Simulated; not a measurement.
Consider ZnS (space group R3m, No. 160; a = 3.785 Å, c = 37.176 Å (hexagonal axes)).

Levels (PAW): PBEsol (420 eV, no spin-orbit coupling); r2SCAN (500 eV, scalar-relativistic without spin-orbit coupling).

The geometry is relaxed with PBEsol.

- PBEsol width of the top valence band = 1.60 eV
- PBEsol lowest conduction level above the VBM at special points = Γ 2.12 eV; T 2.94 eV; L 3.22 eV; F 3.41 eV
- PBEsol pressure = 0.00 GPa

Predict the width of the top valence band, lowest conduction level above the VBM at special points and pressure from r2SCAN.

The width of the top valence band grows by 0.02 eV (1.60 eV → 1.62 eV); the lowest conduction level above the VBM at special points becomes Γ 2.83 eV; T 3.59 eV; L 3.75 eV; F 3.92 eV (PBEsol: Γ 2.12 eV; T 2.94 eV; L 3.22 eV; F 3.41 eV); the pressure goes from zero to 1.50 GPa.

Single points use the geometry relaxed with PBEsol. Their cutoffs differ, which shifts pressures a little. The levels and masses belong to the bands next to the band gap. No phonon test of stability was made. This is not the structure that ZnS has at room temperature and ambient pressure.
